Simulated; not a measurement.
Cubic perovskite RbMnF₃, treated with BLYP (plane waves, PAW).

Settings: plane-wave cutoff 520 eV, 8×8×8 k mesh, Fermi–Dirac smearing 0.01 eV, spin-polarised start, scalar-relativistic PAW data made under PBE.

The cell is scaled about its equilibrium volume:

```
V (Å³/atom)  P (GPa)  direct gap at Γ (eV)  smallest gap on the k mesh (eV)
-----------  -------  --------------------  -------------------------------
15.374          4.14                 3.385                            1.454
15.701          2.60                 3.428                            1.541
16.028          1.23                 3.469                            1.622
16.355          0.00                 3.508                            1.699
16.682         -1.09                 3.544                            1.771
17.009         -2.07                 3.544                            1.806
17.337         -2.95                 3.534                            1.827
```

The fundamental gap (1.70 eV at the equilibrium volume, with added k points) lies elsewhere than Γ–Γ.

Note: the cell holds one Mn, so the order is ferromagnetic (5 μB per cell), whereas real RbMnF₃ is antiferromagnetic at low temperature, and the gaps belong to the ferromagnetic state; the relaxation could not lower the start's symmetry, so the cell can be a saddle point above a distorted one.

Spin–orbit coupling is not included.
